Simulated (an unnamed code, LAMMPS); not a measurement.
**Crystalline Al, 1372 atoms, one frame of classical dynamics at 600 K, cell scaled from the potential's lattice parameter to the PBE one and held**

Cell 28.29 × 28.29 × 28.29 Å, Al1372, 1372 atoms. Prepared with LAMMPS with Mendelev's EAM (Al_mm.eam.fs): 30 ps at 600 K at fixed volume, last frame. 

Calculation: PBE, support functions at accuracy medium on the grid of 420 eV (PAW; the unnamed code).

Basis: localised support functions (accuracy medium) on a full density matrix. k-points: zone centre alone; occupations: Fermi-Dirac, 0.10 eV; spin polarisation not allowed. Scalar-relativistic, no spin-orbit coupling.

```json
{
  "energy of this one frame (with the electrons' smearing term) over the static perfect crystal, per atom": "84 meV/atom",
  "coordination (neighbours within 3.149 Å)": "0.3 % 8-fold, 2.0 % 9-fold, 8.5 % 10-fold, 30.0 % 11-fold, 59.2 % 12-fold",
  "Al-Al bonds, mean ± spread": "2.853 ± 0.141 Å",
  "pressure (static part)": "2.87 GPa",
  "cost_of_the_final_run": "around 2.5 core-hours (rough), 11 SCF iterations, 25 GiB"
}
```
